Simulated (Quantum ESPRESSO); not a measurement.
## Input and output of a self-consistent single point for SrMn₂As₂ (P-3m1, 5 atoms in the cell) (Quantum ESPRESSO)

Computed with PBEsol, GBRV 1.5 ultrasoft (PBESOL) pseudopotentials (plane waves; Quantum ESPRESSO).

Input as run:

```fortran
&CONTROL
  calculation = 'scf'
  prefix = 'Sr(MnAs)2'
  outdir = './tmp'
  pseudo_dir = './'
  tprnfor = .true.
  tstress = .true.
/
&SYSTEM
  ibrav = 0
  nat = 5
  ntyp = 3
  ecutwfc = 50
  ecutrho = 400
  occupations = 'smearing'
  smearing = 'fd'
  degauss = 0.0073499
  nspin = 2
  starting_magnetization(2) = 0.267
/
&ELECTRONS
  conv_thr = 1.0e-11
  mixing_beta = 0.4
/
ATOMIC_SPECIES
Sr    87.6200  sr_pbesol_v1.uspp.F.UPF
Mn    54.9380  mn_pbesol_v1.5.uspp.F.UPF
As    74.9216  as_pbesol_v1.uspp.F.UPF
CELL_PARAMETERS {bohr}
   7.703109484     0.000000000     0.000000000
  -3.851554742     6.671088501     0.000000000
   0.000000000     0.000000000    13.892264913
ATOMIC_POSITIONS {crystal}
Sr    0.000000000    0.000000000    0.000000000
Mn    0.666666667    0.333333333    0.387680000
Mn    0.333333333    0.666666667    0.612320000
As    0.666666667    0.333333333    0.717960000
As    0.333333333    0.666666667    0.282040000
K_POINTS {automatic}
5 5 3  0 0 0
```

Output, abridged:

```
     Message from routine setup:
     using ibrav=0 with symmetry is DISCOURAGED, use correct ibrav instead
     G-vector sticks info
     --------------------
     sticks:   dense  smooth     PW     G-vecs:    dense   smooth      PW
     Sum        1639     823    241                96623    34185    5313

     bravais-lattice index     =            0
     lattice parameter (alat)  =       7.7031  a.u.
     unit-cell volume          =     713.8974 (a.u.)^3
     number of atoms/cell      =            5
     number of atomic types    =            3
     number of electrons       =        50.00
     number of Kohn-Sham states=           30
     kinetic-energy cutoff     =      50.0000  Ry
     charge density cutoff     =     400.0000  Ry
     scf convergence threshold =      1.0E-11
     mixing beta               =       0.4000
     number of iterations used =            8  plain     mixing
     Exchange-correlation= SLA  PW   PSX  PSC
                           (   1   4  10   8   0   0   0)

     crystal axes: (cart. coord. in units of alat)
               a(1) = (   1.000000   0.000000   0.000000 )
               a(2) = (  -0.500000   0.866025   0.000000 )
               a(3) = (   0.000000   0.000000   1.803462 )

     reciprocal axes: (cart. coord. in units 2 pi/alat)
               b(1) = (  1.000000  0.577350 -0.000000 )
               b(2) = (  0.000000  1.154701  0.000000 )
               b(3) = (  0.000000 -0.000000  0.554489 )

     ./sr_pbesol_v1.uspp.F.UPF
     Pseudo is Ultrasoft + core correction, Zval = 10.0
     Using radial grid of  883 points,  6 beta functions with:
     Q(r) pseudized with  6 coefficients,  rinner =    1.400   1.400   1.400
                                                       1.400   1.400

     ./mn_pbesol_v1.5.uspp.F.UPF
     Pseudo is Ultrasoft + core correction, Zval = 15.0
     Using radial grid of  859 points,  6 beta functions with:
   [... lines left out ...]
     Mn              0.267
     As              0.000

     12 Sym. Ops., with inversion, found

   Cartesian axes

     site n.     atom                  positions (alat units)
         1        Sr     tau(   1) = (   0.0000000   0.0000000   0.0000000  )
         2        Mn     tau(   2) = (   0.5000000   0.2886751   0.6991661  )
         3        Mn     tau(   3) = (  -0.0000000   0.5773503   1.1042958  )
         4        As     tau(   4) = (   0.5000000   0.2886751   1.2948135  )
         5        As     tau(   5) = (  -0.0000000   0.5773503   0.5086484  )

     number of k points=    12  Fermi-Dirac smearing, width (Ry)=  0.0073
                       cart. coord. in units 2pi/alat
        k(    1) = (   0.0000000   0.0000000   0.0000000), wk =   0.0133333
        k(    2) = (   0.0000000   0.0000000   0.1848297), wk =   0.0266667
        k(    3) = (   0.0000000   0.2309401   0.0000000), wk =   0.0800000
   [... 9 lines left out ...]

     Dense  grid:    96623 G-vectors     FFT dimensions: (  50,  50,  90)

     Smooth grid:    34185 G-vectors     FFT dimensions: (  36,  36,  64)

     Initial potential from superposition of free atoms

     starting charge      48.9686, renormalised to      50.0000

     negative rho (up, down):  3.266E-02 3.267E-02
     Self-consistent Calculation

     iteration #  1     ecut=    50.00 Ry     beta= 0.40
     Davidson diagonalization with overlap
     ethr =  1.00E-02,  avg # of iterations =  2.4

     negative rho (up, down):  3.232E-02 3.234E-02

     total energy              =    -571.94208777 Ry
     estimated scf accuracy    <       1.27389564 Ry

     total magnetization       =     6.59 Bohr mag/cell
     absolute magnetization    =     6.86 Bohr mag/cell

     iteration #  2     ecut=    50.00 Ry     beta= 0.40
     Davidson diagonalization with overlap
     ethr =  2.55E-03,  avg # of iterations =  4.1

     negative rho (up, down):  3.234E-02 3.237E-02

     total energy              =    -571.90997151 Ry
     estimated scf accuracy    <       2.28223298 Ry

     total magnetization       =     5.05 Bohr mag/cell
     absolute magnetization    =     5.93 Bohr mag/cell

     iteration #  3     ecut=    50.00 Ry     beta= 0.40
     Davidson diagonalization with overlap
     ethr =  2.55E-03,  avg # of iterations =  4.0

   [... lines left out ...]

   [... 15 blocks of this kind left out ...]

     iteration # 19     ecut=    50.00 Ry     beta= 0.40
     Davidson diagonalization with overlap
     ethr =  1.00E-13,  avg # of iterations =  6.7

     negative rho (up, down):  3.291E-02 3.301E-02

     total energy              =    -572.33341018 Ry
     estimated scf accuracy    <          4.8E-11 Ry

     total magnetization       =     5.85 Bohr mag/cell
     absolute magnetization    =     6.44 Bohr mag/cell

     iteration # 20     ecut=    50.00 Ry     beta= 0.40
     Davidson diagonalization with overlap
     ethr =  1.00E-13,  avg # of iterations =  3.3

     negative rho (up, down):  3.291E-02 3.301E-02

     Magnetic moment per site  (integrated on atomic sphere of radius R)
     atom   1 (R=0.317)  charge=  8.1431  magn=  0.0093
     atom   2 (R=0.246)  charge= 13.0932  magn=  2.7681
     atom   3 (R=0.246)  charge= 13.0932  magn=  2.7681
     atom   4 (R=0.246)  charge=  2.6947  magn= -0.0910
     atom   5 (R=0.246)  charge=  2.6947  magn= -0.0910
     End of self-consistent calculation

 ------ SPIN UP ------------

          k = 0.0000 0.0000 0.0000 (  4273 PWs)   bands (ev):

   -70.7763 -70.7646 -39.7188 -39.7188 -39.6827 -39.6827 -39.5562 -39.5229
   -25.6082  -7.8014  -7.5912  -7.5912  -2.3922  -1.2786   4.6582   5.8398
     5.8398   5.8789   6.0761   6.0761   7.4159   7.4159   7.8906   8.2502
     8.2502  10.2544  10.2544  10.7981  11.1523  11.5418

          k = 0.0000 0.0000 0.1848 (  4255 PWs)   bands (ev):

   -70.7763 -70.7646 -39.7188 -39.7188 -39.6827 -39.6827 -39.5562 -39.5229
   -25.6082  -7.8054  -7.5913  -7.5913  -2.1955  -1.5312   4.8883   5.7893
     5.7893   5.8427   6.1274   6.1274   7.4586   7.4586   7.8791   8.2155
     8.2155   9.5963  10.4342  10.4342  11.0445  11.0445

   [... 10 blocks of this kind left out ...]

 ------ SPIN DOWN ----------

          k = 0.0000 0.0000 0.0000 (  4273 PWs)   bands (ev):

   -67.5831 -67.5697 -36.6401 -36.6017 -36.5053 -36.5053 -36.4632 -36.4632
   -25.6047  -7.8102  -7.5780  -7.5780  -2.3490  -1.2752   4.8451   6.9961
     7.1392   7.1392   7.1869   7.1869   9.4188   9.4188  10.4866  10.7460
    10.7460  11.1231  11.9227  11.9227  12.2641  12.7555

          k = 0.0000 0.0000 0.1848 (  4255 PWs)   bands (ev):

   -67.5831 -67.5697 -36.6400 -36.6017 -36.5053 -36.5053 -36.4632 -36.4632
   -25.6046  -7.8140  -7.5780  -7.5780  -2.1521  -1.5275   5.3188   6.4091
     6.9979   6.9979   7.3400   7.3400   9.5269   9.5269  10.5199  10.6124
    10.6124  10.8305  11.6782  11.6782  12.6644  12.6879

   [... 10 blocks of this kind left out ...]

     the Fermi energy is     9.5253 ev

!    total energy              =    -572.33341018 Ry
     estimated scf accuracy    <          3.5E-12 Ry
     smearing contrib. (-TS)   =      -0.01172603 Ry
     internal energy E=F+TS    =    -572.32168415 Ry

     The total energy is F=E-TS. E is the sum of the following terms:
     one-electron contribution =    -358.82682160 Ry
     hartree contribution      =     196.26914095 Ry
     xc contribution           =    -133.51862185 Ry
     ewald contribution        =    -276.24538165 Ry

     total magnetization       =     5.85 Bohr mag/cell
     absolute magnetization    =     6.44 Bohr mag/cell

     convergence has been achieved in  20 iterations

     negative rho (up, down):  3.291E-02 3.301E-02

     Forces acting on atoms (cartesian axes, Ry/au):

     atom    1 type  1   force =     0.00000000    0.00000000    0.00000000
     atom    2 type  2   force =     0.00000000    0.00000000    0.00392913
     atom    3 type  2   force =    -0.00000000   -0.00000000   -0.00392913
     atom    4 type  3   force =     0.00000000    0.00000000   -0.00619258
     atom    5 type  3   force =     0.00000000    0.00000000    0.00619258

     Total force =     0.010372     Total SCF correction =     0.000004

     negative rho (up, down):  3.291E-02 3.301E-02
          total   stress  (Ry/bohr**3)                   (kbar)     P=      -36.28
  -0.00024890   0.00000000  -0.00000000          -36.61        0.00       -0.00
   0.00000000  -0.00024890  -0.00000000            0.00      -36.61       -0.00
  -0.00000000  -0.00000000  -0.00024217           -0.00       -0.00      -35.62

   JOB DONE.
```

The run converged in 20 iterations.

The starting cell comes from a database of computed structures (which also holds hypothetical and non-ambient phases and stackings), without a prior relaxation at this level. Both Mn atoms start with parallel moments, and the run ends in a ferromagnetic, metallic state. The real compound is an antiferromagnetic semiconductor, so the energy, bands, forces and stress here are not those of its ground state. Antiparallel Mn moments would need two Mn species with opposite starting magnetizations. With a pressure of about -4 GPa the cell is away from its equilibrium volume at this level.

Cost on one core of a shared machine: roughly 2 min.
